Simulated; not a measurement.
Consider a 16-atom cell of Ag2ZnSn(S,Se)4 started in the kesterite structure, site fractions S 0.125, Se 0.875, short-range order -0.14 among the nearest mixed sites of the first mixed sublattice (0 is random, a negative value favours unlike neighbours), space group P1 at the end. Its start:

```xyz
16
Lattice="6.0983 0.0000 -0.0001 0.0000 6.0985 0.0002 -0.0003 0.0004 11.5408" Properties=species:S:1:pos:R:3 pbc="T T T"
Ag     0.0003     0.0011     0.0096
Ag     3.0955     3.0977     5.7149
Ag    -0.0447     3.0929     2.9375
Ag     3.0489     0.0017     8.6460
Zn     3.0922    -0.0451     2.9416
Zn     0.0010     3.0489     8.6441
Sn    -0.0517    -0.0499     5.7120
Sn     3.0485     3.0485     0.0120
Se     1.6330     4.6199     1.5175
Se     4.6803     1.5629     7.2261
Se     1.5647     1.4099     4.2900
Se     4.6184     4.4730    10.0514
Se     1.4183     4.5341     7.2268
Se     4.4692     1.4747     1.5169
Se     1.4789     1.6253    10.0506
S      4.5357     4.6984     4.2891
```

Method: PBE (plane waves to 420 eV, PAW). Scalar-relativistic, without spin–orbit coupling. Its k-point mesh 4×4×2, Fermi–Dirac width 0.01 eV.

### Question
Predict the alloy's volume, bond lengths and gap.

### Answer
The volume per atom is 26.73 Å³ and the Ag–Se bonds (within 1.22 times the sum of covalent radii) comes out as 2.672 Å on average, from 2.657 to 2.701 (14). The Se–Zn bonds (within 1.22 times the sum of covalent radii) comes out as 2.491 Å on average, from 2.487 to 2.497 (7). The Se–Sn bonds (within 1.22 times the sum of covalent radii) is 2.598 Å on average, from 2.594 to 2.603 (7) and the Ag–S bonds (within 1.22 times the sum of covalent radii) comes out as 2.555 Å on average, from 2.548 to 2.561 (2). The PBE gap over the mesh and listed points off it is closed or nearly so.
